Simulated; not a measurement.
Functionals compared on H2O on monolayer 1H WS2, one in a 3x3 cell, started at the site 'hollow S-S-S', in the program (plane waves, PAW). The structure was relaxed with PBE; the other rows are single points on it, each with its references at the same level. Cutoff 420 eV (500 eV for r2SCAN). All four functionals used the same 2x2x1 mesh.

Host crystal: monolayer 1H WS2, with a band gap (PBE, scalar-relativistic without spin-orbit coupling).

Model: 30-atom slab, 2x2x1 mesh, Fermi-Dirac 0.01 eV, dipole correction, 1 atoms held, the rest relaxed; no symmetry held; no spin, no spin-orbit, no U, no dispersion correction. At the end no host atom lies within bonding distance. In PBE it is, or lies within 0.03 eV of, the lowest of the starts that converged. These notes are the PBE run's. Adsorption energies are against H2O(g). A negative adsorption energy means that the adsorbate is more stable on the surface than in its reference.

```csv
functional,adsorption energy (eV),rough cost of the single point
PBE,-0.04,–
RPBE,0.00,very roughly 90 core-seconds
r2SCAN,-0.06,about 4 core-minutes (a rough figure)
HSE06,(withheld),about 60 core-minutes (a rough figure)
```

Problem. Complete the blanks.

Solution. 
- HSE06, adsorption energy (eV): -0.03

The program is a first-principles code.
